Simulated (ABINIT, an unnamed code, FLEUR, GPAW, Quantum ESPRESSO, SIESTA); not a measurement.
## MnO₂ (P4_2/mnm, 6 atoms in the cell) computed with different codes at matched settings

Self-consistent single point.

```
CELL_PARAMETERS angstrom
      4.44442     0.00000     0.00000
      0.00000     4.44442     0.00000
      0.00000     0.00000     2.89575
ATOMIC_POSITIONS crystal
  Mn 0.00000 0.00000 0.00000
  Mn 0.50000 0.50000 0.50000
  O  0.30492 0.30492 0.00000
  O  0.69508 0.69508 0.00000
  O  0.19508 0.80492 0.50000
  O  0.80492 0.19508 0.50000
```
Moments meant for the start (each program seeds them in its own way; μB, in the order of the atoms Mn Mn O O O O): 4.0 4.0 0.0 0.0 0.0 0.0.

All programs got the same cell, k-point mesh and kind of occupations, and the same starting moments (in the unnamed code's words: kpoints.mp_grid.grid = 5 5 7; magnetization.spin_polarized = true; scf.occupations.method = gaussian; scf.occupations.width = 0.272 eV); potentials, basis and cutoffs are each program's usual ones.

```json
[
 {"code": "unnamed code", "model": "PBE, PAW files", "pressure (GPa)": "-2.03", "largest force (eV/Å)": "0.114", "size of the net moment (μB/atom)": "0.99", "k-points": "24", "cutoff": "default"},
 {"code": "ABINIT", "model": "PBE, norm-conserving pseudopotentials (PseudoDojo nc-sr-05 PBE standard)", "pressure (GPa)": "-1.37", "largest force (eV/Å)": "0.124", "size of the net moment (μB/atom)": "1.00", "k-points": "24", "cutoff": "48 Ha"},
 {"code": "Quantum ESPRESSO", "model": "PBE, SSSP 1.1.2 efficiency (PBE) pseudopotentials", "pressure (GPa)": "-1.01", "largest force (eV/Å)": "0.102", "size of the net moment (μB/atom)": "1.00", "k-points": "24", "cutoff": "55 Ry"},
 {"code": "SIESTA", "model": "GGA PBE, numerical atomic orbitals DZP, PseudoDojo PBE standard norm-conserving potentials (rewritten from UPF to PSML)", "pressure (GPa)": "1.58", "largest force (eV/Å)": "0.057", "size of the net moment (μB/atom)": "1.00", "k-points": "88", "cutoff": "grid 350 Ry"},
 {"code": "FLEUR", "model": "PBE, all-electron FLAPW (FLEUR), scalar-relativistic valence", "pressure (GPa)": "–", "largest force (eV/Å)": "–", "size of the net moment (μB/atom)": "0.99", "k-points": "24", "cutoff": "Kmax 4.7 1/bohr"},
 {"code": "GPAW", "model": "PBE, GPAW PAW datasets PBE (gpaw-data 1.0.1)", "pressure (GPa)": "–", "largest force (eV/Å)": "0.049", "size of the net moment (μB/atom)": "0.99", "k-points": "24", "cutoff": "950 eV"}
]
```

A dash marks a value that a program does not give, or that is left out as unsure.

The spread over the programs that give each value: largest force within 0.075 eV/Å; size of the net moment within 0.01 μB/atom.

The starting cell comes from a database of computed structures (which also holds hypothetical and non-ambient phases and stackings), without a prior relaxation at this level. Its lattice was rescaled by a random factor within 2.5 % of one. On the unnamed code's run: The magnetic order is the one reached from the typed start; others were not searched systematically. The program warned that, by what it read of turns of the moments, another magnetic order lies lower.

Problem. Why do the programs differ, and what cannot be compared?

Solution. Differences of this kind can come from the potentials, where these differ, and from what each basis and cutoff leave unconverged. The zero of total energies and Fermi levels follows the potentials and each program's conventions, so they are not compared here. SIESTA uses small atom-centred bases, whose incompleteness enters pressures, forces and empty levels differently from a plane-wave cutoff. FLEUR treats all electrons, but the usual bases taken here (sphere radii, linearisation, local orbitals, empty states) were not tested for convergence, so the values are no reference for the others. The unnamed code's pressure is given at a fixed set of plane waves, as the other plane-wave codes print theirs; with its correction for the finite basis it is -1.17 GPa (the shift shows how far the cutoff is from converged). The pressure of GPAW is left out: its cutoff lies under the one at which its stress was checked. Site moments depend on each program's spheres or projections; the total moment of the cell does not. The programs reduce the same mesh by symmetry to different extents, which changes the work and not the result. In the pressure, SIESTA (by 2.95) lies more than 1 GPa from the median of the plane-wave programs.

The unnamed code is an electronic-structure program.

Keys are those of the unnamed code.
